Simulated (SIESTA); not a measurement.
# Short convergence ladders for a (110) slab of W (cut from a parent of space group no. 229; 3 atoms in the cell)

```
W
1.0
    2.72296     0.00000     0.00000
   -3.63061     2.56723     0.00000
    0.00000     0.00000    18.44660
W
3
Direct
  0.00000   0.00000   0.37947
  0.00000   0.50000   0.50000
  0.00000   0.00000   0.62053
```

Base method: SIESTA with GGA PBE, numerical atomic orbitals DZP, PseudoDojo PBE standard norm-conserving potentials (rewritten from UPF to PSML).

Base settings: XC.functional = GGA; XC.authors = PBE; potentials = PseudoDojo PBE standard; PAO.BasisSize = DZP; PAO.EnergyShift = 0.01 Ry; MeshCutoff = 350 Ry; kgrid.MonkhorstPack = 9 9 1; OccupationFunction = FD; ElectronicTemperature = 1160.45 K; MaxSCFIterations = 150.

Core times come from one kind of shared machine, to one figure; runs under 30 s give none.

**The k-point mesh**

Only quantities that move along the ladder and can be compared are tabulated.

```tsv
kgrid.MonkhorstPack	free energy less the last step's (meV/atom)	largest difference of a force vector from the last step's (eV/Å)	core time / last (rough)
4 4 1	13.41	0.553	0.3
6 6 1	-12.11	0.138	0.3
8 8 1	-0.74	0.015	0.2
9 9 1	-2.64	0.013	0.3
13 13 1	-0.53	0.003	0.4
53 53 1	0.00	0.000	1
```

Coarsest kgrid.MonkhorstPack that holds the forces within 0.01 eV/Å of the last step, with all finer ones: 13 13 1, at about 0.4 of the last step's time; the step before is off by 0.013 eV/Å.

Coarsest kgrid.MonkhorstPack that holds the free energy within 2 meV/atom of the last step, with all finer ones: 13 13 1, at about 0.4 of the last step's time; the step before is off by 2.6 meV/atom.

**The depth of the slab**

On a (110) slab of W (cut from a parent of space group no. 229; 1 atoms in the cell), and deeper slabs.

Surface energy = (E_slab − N e_bulk)/2A, with e_bulk from the bulk crystal on its finest mesh (12195 k-points); errors per atom of slab and bulk, whose meshes differ, grow with N. The bulk cell stands at 11.8 GPa at this level, so the slab is strained in the plane.

The mesh stays at the base's, so the ladder's end is converged at best in this setting alone.

Only quantities that move along the ladder and can be compared are tabulated; forces are left out, as grid noise moves with the cell.

```csv
atoms,unrelaxed surface energy (J/m²),core time / last (rough)
1,4.091,–
3,3.744,0.4
4,3.652,0.5
6,3.628,1
```

Smallest size that holds the unrelaxed surface energy within 0.05 J/m² of the last step, with all finer ones: 4; the step before is off by 0.12 J/m².

On the base run: the starting cell has typed, rounded lattice constants, without a prior relaxation at this level. The slab is cut from that crystal, and its faces are unrelaxed. Its lattice was rescaled by up to half a per cent. Spin polarisation is off. Values carry the incompleteness of an atom-centred basis.

Left out of this page: 2 runs of the series failed or unconverged.
